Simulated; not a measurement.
## tetragonal MoSi2 (1 1 0) on Si0.75Ge0.25, ordered (0 0 1) (film strained to the substrate, started from cuts of the bulks and a machine-learned relaxation; slabs Ge18Si48 and Mo20Si40, which can lie off the formulas)

A periodic stack without vacuum, tetragonal MoSi2 (1 1 0) on Si0.75Ge0.25, ordered (0 0 1) (film strained to the substrate, started from cuts of the bulks and a machine-learned relaxation; slabs Ge18Si48 and Mo20Si40, which can lie off the formulas): substrate slab Ge18Si48, film Mo20Si40, surface cells [[-1, 2], [-1, -1]] and [[1, 3], [-2, -1]], film strained by -0.6 and +3.2 %, outermost planes GeSi/GeSi and MoSi/MoSi as cut, which need not be the usual terminations and can put a slab off its formula.

The start was prepared with a machine-learned potential, and the result is one local minimum, with the in-plane cell held and forces under 0.04 eV/Å; the film can end far from its bulk form.

Calculation: PBE (plane waves to 420 eV, PAW). Spin–orbit coupling is left out; the runs are not spin-polarised; PBE gaps are too small against experiment. Its k-point mesh 2×4×1, Fermi–Dirac width 0.05 eV.

```
Item                                                                                       Result
--------------------------------------------------------------------------------  ---------------
interface area                                                                            91.8 Å²
period                                                                                    24.81 Å
heights between the nearest atoms of the two slabs at the two interfaces          2.00 and 2.00 Å
Si–Si contacts across the interfaces within 1.22 times the sum of covalent radii   8, mean 2.59 Å
Ge–Mo contacts across the interfaces within 1.22 times the sum of covalent radii   7, mean 2.77 Å
Mo–Si contacts across the interfaces within 1.22 times the sum of covalent radii   6, mean 2.57 Å
Ge–Si contacts across the interfaces within 1.22 times the sum of covalent radii   4, mean 2.60 Å
hole barrier (PBE)                                                                        0.17 eV
electron barrier (PBE)                                                                    0.21 eV
```

```xyz
126
Lattice="12.3711 -0.0001 0.0737 -2.4742 7.4228 0.0379 1.5929 -1.0597 24.8085" Properties=species:S:1:pos:R:3 pbc="T T T"
Ge     2.3486     5.3007     3.9321
Ge     7.2940     2.7415     3.7679
Ge    12.3085     0.2705     3.8082
Si     3.6339     1.4669     3.9238
Si     6.0446     6.4626     3.8150
Si    11.0596     4.0235     3.8536
Ge     4.1383     3.7820     1.2302
Ge     9.6485     1.4888     1.1676
Ge     0.1825     6.5774     1.0150
Si     1.7273     2.9769     1.1591
Si     5.6949     0.1695     1.0031
Si     8.6268     5.2686     1.0160
Si     5.3785     2.0634     2.4401
Si     7.9377     7.0209     2.4914
Si     0.5795     4.6145     2.4506
Si     1.8648     0.9744     2.4360
Si     4.1673     5.8966     2.4539
Si     9.2114     3.4651     2.4723
Ge     2.3764     5.2118     9.3408
Ge     7.3212     2.6862     9.3956
Ge    12.1658     0.2342     9.3811
Si     3.5717     1.4880     9.3206
Si     6.0681     6.4583     9.4663
Si    10.9783     3.9443     9.3896
Si     2.9766     3.3460     5.2361
Si     7.8916     0.8623     5.1765
Si    10.4020     5.8168     5.2654
Si     1.7527     7.1094     5.3706
Si     6.6897     4.6198     5.1783
Si    11.6708     2.1548     5.2068
Ge     4.8613     3.9863     6.6141
Ge     9.7717     1.4990     6.5627
Ge    -0.1598     6.4352     6.6540
Si     1.1158     2.7329     6.5730
Si     6.1002     0.2749     6.6271
Si     8.5142     5.2049     6.5925
Si     5.4483     2.0921     7.9951
Si     7.8621     7.0226     7.9941
Si     0.4778     4.5361     7.9869
Si     1.7033     0.9013     7.9739
Si     4.2736     5.8659     8.0205
Si     9.1582     3.3690     7.9711
Ge     2.3161     4.6902    14.7019
Ge     6.9335     3.5085    14.8555
Ge    12.4760    -0.1366    14.7488
Si     3.1841     2.1962    14.8317
Si     6.1173     6.0415    14.8099
Si    10.8377     4.7358    14.9315
Si     2.8909     3.2902    10.6944
Si     7.8948     0.8475    10.8935
Si    10.3868     5.7803    10.7660
Si     1.8109     7.1090    10.7288
Si     6.7139     4.5641    10.7515
Si    11.5054     2.0923    10.7760
Ge     4.7851     3.9007    12.0443
Ge     9.7428     1.4958    12.3673
Ge    -0.0804     6.4919    12.0230
Si     0.9746     2.7163    11.9934
Si     6.0128     0.2522    12.2568
Si     8.5591     5.1429    12.1204
Si     5.2827     2.1280    13.6435
Si    10.4087    -0.5555    13.5122
Si     0.3428     4.5427    13.3699
Si     1.7617     0.9581    13.3575
Si     4.1920     5.7030    13.4826
Si     9.1402     3.4791    13.7492
Mo     4.8644     2.4393    16.9371
Mo     9.2262     3.8956    16.9645
Mo     1.3855     5.4092    17.0466
Mo     8.2730    -0.5404    17.0898
Mo    12.6811     0.9291    17.1092
Mo     2.5767     1.6866    19.1617
Mo     7.0339     3.1720    19.2521
Mo    11.4599     4.6482    19.2568
Mo     3.5694     6.1415    19.2718
Mo    10.4607     0.1934    19.2790
Mo    12.6864     0.9305    21.5222
Mo     4.7848     2.4168    21.4603
Mo     9.2543     3.9075    21.5397
Mo     1.3159     5.3882    21.4769
Mo     8.2144    -0.5632    21.5362
Mo    10.4274     0.1661    23.6687
Mo     2.5392     1.6585    23.5847
Mo     6.9782     3.1367    23.7280
Mo    11.5033     4.6503    23.7476
Mo     3.4973     6.0962    23.7401
Si     5.6714    -0.0782    16.9031
Si    10.0831     1.3900    16.9452
Si     2.0216     2.9202    16.9124
Si     6.5952     4.4894    17.0881
Si    11.1743     5.9859    17.0172
Si     7.4673     1.8911    17.0309
Si    11.8667     3.4203    16.9457
Si     3.9979     4.9548    17.0061
Si     8.4014     6.4283    17.0490
Si     3.0194     0.4798    16.8500
Si     3.4102    -0.7793    19.1692
Si     7.8431     0.7045    19.2816
Si    12.2697     2.1812    19.2704
Si     4.3804     3.6280    19.1903
Si     8.8547     5.1223    19.2428
Si     5.2073     1.2026    19.1589
Si     9.6515     2.6853    19.2063
Si     1.7455     4.1840    19.1931
Si     6.1889     5.6631    19.3080
Si    13.0997    -0.2819    19.2563
Si    11.0492     5.8795    21.5636
Si     5.6036    -0.0663    21.4742
Si    10.0530     1.4348    21.5150
Si     2.1401     2.9018    21.4260
Si     6.5934     4.3725    21.5500
Si     2.9598     0.4480    21.4132
Si     7.4043     1.9353    21.5412
Si    11.8683     3.4112    21.5485
Si     3.9529     4.8951    21.4991
Si    10.8801    -1.0554    21.4976
Si     8.7893     5.1235    23.8016
Si     3.3170    -0.7777    23.6529
Si     7.8337     0.6868    23.7873
Si    12.3187     2.1440    23.8116
Si     4.3198     3.6304    23.7183
Si    13.1269    -0.2795    23.8049
Si     5.1470     1.1413    23.7072
Si     9.6096     2.6361    23.8101
Si     1.7029     4.0729    23.6734
Si     6.1914     5.6076    23.8036
```
